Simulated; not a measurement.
Fluorite CoSi2: LDA at its full settings (plane-wave cutoff 520 eV, 18×18×18 k mesh, Fermi–Dirac smearing 0.05 eV, no spin polarisation, scalar-relativistic PAW data made under PBE) and at cheaper ones, in a cell of 3 atoms with Γ-centred meshes.

| level and setting | lattice constant a (Å) | bulk modulus B0 (GPa) |
|---|---|---|
| LDA | 5.274 | 203 |
| LDA (2×2×2 k mesh) | 5.243 | 221 |
| LDA (4×4×4 k mesh) | 5.271 | 204 |

Largest shifts from the full settings: lattice constant a -0.59 % (LDA (2×2×2 k mesh)), against a difference of -1.70 % of the full result from the reference 5.365 Å (measured, room temperature, not corrected to a static lattice; as tabulated in Hegde and Bowen (2014), arXiv:1405.1317); bulk modulus about +9 % (LDA (2×2×2 k mesh)).

The full settings aren't shown to be converged themselves.

The program's density-functional and Hartree–Fock values are scalar-relativistic unless marked +SOC, with PAW data made under PBE.

Run with cheap settings on purpose, which may leave them unconverged: LDA (2×2×2 k mesh), LDA (4×4×4 k mesh).

The program is a quantum-chemistry and plane-wave code.
